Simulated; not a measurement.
Related cells compared by their band gap.

Cell A: BaTiS3 (cubic perovskite, Pm-3m), 5 atoms in the cell; this is a structure built by hand that this text hasn't matched to a measured one; spin state with PBE: run without spin, k-point mesh 8×8×8 on the run's own vectors.
```xyz
5
Lattice="4.8286 0.0000 0.0000 0.0000 4.8286 0.0000 0.0000 0.0000 4.8286" Properties=species:S:1:pos:R:3 pbc="T T T"
Ba     2.4143     2.4143     2.4143
Ti     0.0000     0.0000     0.0000
S      2.4143     0.0000     0.0000
S      0.0000     2.4143     0.0000
S      0.0000     0.0000     2.4143
```

Cell B: Ba2Ti2(NF)3 (P-4m2), 10 atoms in the cell; this is a structure built by hand that this text hasn't matched to a measured one; spin state with PBE: run without spin, k-point mesh 8×8×4 on the run's own vectors.
```yaml
crystal:
  lattice:
    - [4.07025, 0.00000, 0.00000]
    - [0.00000, 4.07025, 0.00000]
    - [0.00000, 0.00000, 8.53639]
  atoms:
    - { symbol: Ba, position: [0.50000, 0.50000, 0.00000] }
    - { symbol: Ti, position: [0.00000, 0.00000, 0.72133] }
    - { symbol: F, position: [0.50000, 0.00000, 0.76477] }
    - { symbol: N, position: [0.00000, 0.50000, 0.74853] }
    - { symbol: F, position: [0.00000, 0.00000, 0.00000] }
    - { symbol: Ba, position: [0.50000, 0.50000, 0.50000] }
    - { symbol: Ti, position: [0.00000, 0.00000, 0.27867] }
    - { symbol: N, position: [0.50000, 0.00000, 0.25147] }
    - { symbol: F, position: [0.00000, 0.50000, 0.23523] }
    - { symbol: N, position: [0.00000, 0.00000, 0.50000] }
```

Cell C: BaTiH3 (cubic perovskite, Pm-3m), 5 atoms in the cell; this is a structure built by hand that this text hasn't matched to a measured one; spin state with PBE: run without spin, k-point mesh 8×8×8 on the run's own vectors.
```yaml
crystal:
  lattice:
    - [4.07600, 0.00000, 0.00000]
    - [0.00000, 4.07600, 0.00000]
    - [0.00000, 0.00000, 4.07600]
  atoms:
    - { symbol: Ba, position: [0.50000, 0.50000, 0.50000] }
    - { symbol: Ti, position: [0.00000, 0.00000, 0.00000] }
    - { symbol: H, position: [0.50000, 0.00000, 0.00000] }
    - { symbol: H, position: [0.00000, 0.50000, 0.00000] }
    - { symbol: H, position: [0.00000, 0.00000, 0.50000] }
```

All numbers come from an electronic-structure code, plane waves with PAW, the program's default PAW set, cutoff 420 eV, 500 eV for r2SCAN. The structures are at rest with PBE; other levels are single points on them. Neutral cells; Fermi-Dirac smearing of at most 0.05 eV in the solids, energies taken to zero width. The lattices are those relaxed with PBE, so at other levels the solids can be strained, which adds to the spread. The structures are the rest points that the relaxations reached, not proven lowest. Spin-orbit coupling is left out. A dispersion term ran beside these levels; it doesn't touch the electrons. Gaps are highest filled to lowest empty Kohn-Sham level on the run's k-point mesh, states of defects and surfaces included; edges off the mesh make the true gap smaller, and under 0.08 eV counts as none.

Give the band gap (eV) at the level r2SCAN, cell by cell.


```tsv
cell	r2SCAN
A	none
B	1.61 (indirect)
C	none
```

With r2SCAN the value is lowest for A and C and highest for B.

How do the other levels compare?


```
cell            PBE
----  -------------
A              none
B     1.39 (direct)
C              none
```

With PBE the value is lowest for A and C and highest for B.
